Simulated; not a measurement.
Base system: FePt (space group P4/mmm, No. 123; a = 2.735 Å, c = 3.722 Å; ferromagnetic; relaxed with 0.1 eV smearing). Axes: x, y, z lie along a, b, c of the conventional cell.

Level of theory: r2SCAN, no spin-orbit coupling.

Strains are applied to the cell and any free atomic positions relax; under biaxial strain the out-of-plane vector relaxes too.

One change was made to it. Results:

The magnetic state is still ferromagnetic; the band gap is still zero; the shortest interatomic distance remains 2.684 Å.

Task: Which change produced these results?
A) isotropic strain −2.60 %
B) tensor shear ε_yz = +2.97 %
C) uniaxial strain ε_yy = +2.56 %
D) isotropic strain +1.18 %
E) biaxial strain +0.26 %, plane normal [001], relaxed out of plane

Result: E, biaxial strain +0.26 %, plane normal [001], relaxed out of plane. For comparison, the shortest interatomic distance in the other runs: uniaxial strain ε_yy = +2.56 % gives 2.702 Å; tensor shear ε_yz = +2.97 % gives 2.628 Å; isotropic strain +1.18 % gives 2.716 Å; isotropic strain −2.60 % gives 2.614 Å.

The magnetic state is the one reached from the starting moments; the real material's order can differ, and small cells can't hold many antiferromagnetic ones. Stability against distortions was not tested.
